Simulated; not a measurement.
By hand: formation energy of SiGe3 (P-4m2) from the elements

Subject: the formation energy of SiGe3 (P-4m2) from the elements. Reaction: Si (diamond) + 3 Ge (diamond) → SiGe3 (P-4m2). The sign is products less reactants. The value is per atom of the solid.

SiGe3 (P-4m2), 4 atoms in the cell; this is a structure built by hand that this text hasn't matched to a measured one. Conventional cell: a = b = 4.0148 Å, c = 5.6734 Å, α = β = γ = 90.00°.

Setting: static, neutral cells (PAW) whose structures rest at the PBE level. The program runs with its default PAW set. A dispersion term (D3(BJ), or D4 for r2SCAN) was computed beside these levels and is taken off wherever the name lacks it.

Total energies of the cells in eV, at zero smearing width. They compare only within one column; the weights balance every element.

| cell | atoms | weight | PBE |
|---|---|---|---|
| SiGe3 (P-4m2) | 4 | +2 | -13520.69052 |
| Si (diamond) | 2 | −1 | -1271.61962 |
| Ge (diamond) | 2 | −3 | -8589.96473 |

PBE: 2 × (-13520.69052) − (-1271.61962) − 3 × (-8589.96473) = 0.133 eV; dividing by 8 atoms gives 0.02 eV/atom.

What follows from the PBE value: A formula unit of SiGe3 has 4 atoms, so it forms with 0.0166 × 4 = 0.066 eV, or 6.4 kJ/mol at 96.485 kJ/mol per eV.
